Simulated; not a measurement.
Consider the strain energy of Ge, cell A over cell B. The value is E(A) − E(B), in meV per atom.

A: Ge (diamond, Fd-3m), 4 atoms in the cell, strained: lattice held at the given values, k-point mesh 5×7×7 on the run's own vectors.
```
Ge
1.0
    5.65550     0.00000     0.00000
    0.00000     3.99904     0.00000
    0.00000     0.00000     4.00258
Ge
4
Cartesian
  0.00000   0.00000   0.00000
  1.41387   1.99952   0.00000
  2.82775   1.99952   2.00129
  4.24162   3.99904   2.00129
```

B: Ge (diamond, Fd-3m), 2 atoms in the cell, k-point mesh 10×10×10 on the run's own vectors.
```xyz
2
Lattice="0.0000 2.8810 2.8810 2.8810 0.0000 2.8810 2.8810 2.8810 0.0000" Properties=species:S:1:pos:R:3 pbc="T T T"
Ge     2.8810     2.8810     2.8810
Ge     4.3215     4.3215     4.3215
```

Computed with an electronic-structure code (plane waves, PAW), its PAW set soft_1, cutoff 420 eV, 500 eV for r2SCAN. The structures are at rest with PBE, within the held lattices; other levels are single points on them. HSE06 runs on coarser k-point meshes, mended by the PBE difference between the two meshes. Neutral cells; Fermi-Dirac smearing of at most 0.05 eV in the solids, energies taken to zero width. The lattices are those relaxed with PBE or held as stated, so at other levels the solids can be strained, which adds to the spread. A dispersion term (D3(BJ), or D4 for r2SCAN) was computed beside these levels and is taken off wherever the name lacks it. Static lattices, no vibrational contributions. The state moves with the level: A is free of partly filled levels with r2SCAN but metallic or partly filled with PBE. B has partly filled levels with both, though real germanium is a semiconductor. The state moves with the level: A is free of partly filled levels with HSE06 but metallic or partly filled with PBE.

What value does r2SCAN give?

-8 meV/atom for A less B, so the strained cell A lies lower. Both cells are diamond Ge: B is held at PBE's larger lattice, which is itself stretched at this level, so the value isn't a strain energy from r2SCAN's own minimum.

What do the other levels give, and how wide is the spread?


| Method | value (meV/atom) | less r2SCAN |
|---|---|---|
| PBE | 16 | 24 |
| HSE06 | -6 | 2 |

The levels span 24 meV/atom, from r2SCAN (-8) to PBE (16). They disagree on the sign.

The program is a first-principles code.
